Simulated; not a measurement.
Take PbI$_{2}$ in the CdI2 type structure (space group P-3m1, No. 164; a = 4.560 Å, c = 7.056 Å) as the base. Axes: x lies along a and z along c of the hexagonal cell.

All numbers come from r2SCAN+rVV10 (plane waves to 500 eV, PAW, scalar-relativistic without spin-orbit coupling), earlier PAW set.

For the base:

The band gap is 2.59 eV and the electron mass is 1.3 mₑ along k, 0.24 mₑ across (at A).

The change: compressive biaxial strain of 4.40 % in the plane normal to [001], as in epitaxy on a mismatched substrate; the out-of-plane cell vector and the atoms relax.

Question: How does this affect the band gap, electron mass and out-of-plane strain?

Answer: The band gap goes up by 0.115 eV (2.59 eV → 2.70 eV); the electron mass changes from 1.3 mₑ along k, 0.24 mₑ across (at A) to 0.90 mₑ along k, 0.23 mₑ across (at A); the out-of-plane strain amounts to +3.99 %.

With I and Pb present, leaving out spin-orbit coupling can change the band edges. Masses are band curvatures over ±0.01 Å⁻¹ around the edge. Along k means along the line from Γ to the band edge. Stability against distortions was not tested.

The program is a code for electronic structure.
